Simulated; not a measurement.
A calculation on NiTe2 (P-3m1, No. 164, 3 atoms in the cell; start mp-2578) returned lattice constant a 3.802 Å, lattice parameter c 5.096 Å, cohesive energy 4.49 eV/atom.

Question: Which level of theory produced these numbers?
A) PBEsol
B) PBE
C) LDA
D) r²SCAN

Answer: C, LDA

The others give: PBEsol 3.834 Å, 5.139 Å, 3.96 eV/atom; r²SCAN 3.863 Å, 5.418 Å, 3.29 eV/atom; PBE 3.893 Å, 5.322 Å, 3.41 eV/atom.

Unless a cell is named, each level is at its own relaxed cell (LDA 21.26, PBE 23.29, PBEsol 21.80, r²SCAN 23.35 Å³/atom).

The crystal itself was run without spin with PBEsol, r²SCAN, PBE, LDA; a magnetic state was not tried in these runs.

Caveats: the relaxation could not lower the start's symmetry, so the cell can be a saddle point above a distorted one (PBEsol, r²SCAN, PBE, LDA). The program's density-functional and Hartree–Fock values are scalar-relativistic unless marked +SOC, with PAW data made under PBE.

A start named mp-… is a Materials Project structure, which need not be a measured phase.
